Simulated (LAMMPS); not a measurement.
MD of CeO2 (fluorite) with 16 % of Ce sites La, charge-balanced by O vacancies (Ce216La40O492), at zero pressure over temperature, 748 atoms; each row names its start.

Computed with classical MD, Buckingham potential of Lewis and Catlow, J. Phys. C 18, 1149 (1985), first set, used with rigid ions (no shells), PPPM sums, short-range terms cut at 10 Å, modified for these runs by an r^-4 repulsive force inside the short-range force's maximum (LAMMPS).

```csv
"T (K), start",state,volume,enthalpy,"first peak of g(r), Ce-O",coordination number of La by O,D(O)
"1200, crystal","crystal in place, with slow hops of O within 100 ps",14.6572 ± 0.0006 Å³/atom,-32.7056 ± 0.0004 eV/atom,"2.26 Å, height 5.2",7.85 (counted to 3.54 Å),-
"1500, crystal",superionic: O diffuses in a host lattice that stays in place,14.764 ± 0.001 Å³/atom,-32.6280 ± 0.0007 eV/atom,"2.25 Å, height 4.9",7.89 (counted to 3.54 Å),-
"2000, crystal",superionic: O diffuses in a host lattice that stays in place,14.9723 ± 0.0007 Å³/atom,-32.4861 ± 0.0003 eV/atom,"2.22 Å, height 4.5",7.90 (counted to 3.66 Å),(3.1 ± 0.1) × 10^-6 cm²/s
"2500, crystal",superionic: O diffuses in a host lattice that stays in place,15.183 ± 0.003 Å³/atom,-32.345 ± 0.002 eV/atom,"2.20 Å, height 4.3",7.78 (counted to 3.58 Å),(5.9 ± 0.4) × 10^-6 cm²/s
```

Caution: the potential ionic pair potential lewis1985a is fitted to static crystal properties with a polarisable anion, which is rigid here.

Caution: the random arrangement on this lattice is imposed, and need not be a phase that exists in equilibrium.

Caution (rows 1500, crystal; 2000, crystal; 2500, crystal): a run this short can hold a crystal over, or a liquid under, the potential's own melting point, which these runs don't give.

Estimate the activation energy of O diffusion in the solid. About 0.54 eV from the slope of ln D against 1/T over 1500 to 2500 K, where the host lattice stays in place (the fit includes D at 1500 K, which the table leaves out).

States go by the mean squared displacement: a species diffuses where it passes 1.5 Å², still rises and gives D over 1e-6 cm²/s; a crystal has left its structure where atoms lie 0.35 Å off their sites on average or a cubic box changes its shape by 3 %, or the axial ratios of another lie 8 % off the starting cell's, which the potential's own relaxation can also do.

Errors of D are the spread over four groups of atoms in one short run; a floor of about 5 %, a picked value, is safer.

Errors shown are sampling errors alone. Each row has its own random arrangement of La and vacancies, which shifts enthalpies and volumes between rows by more than these errors.
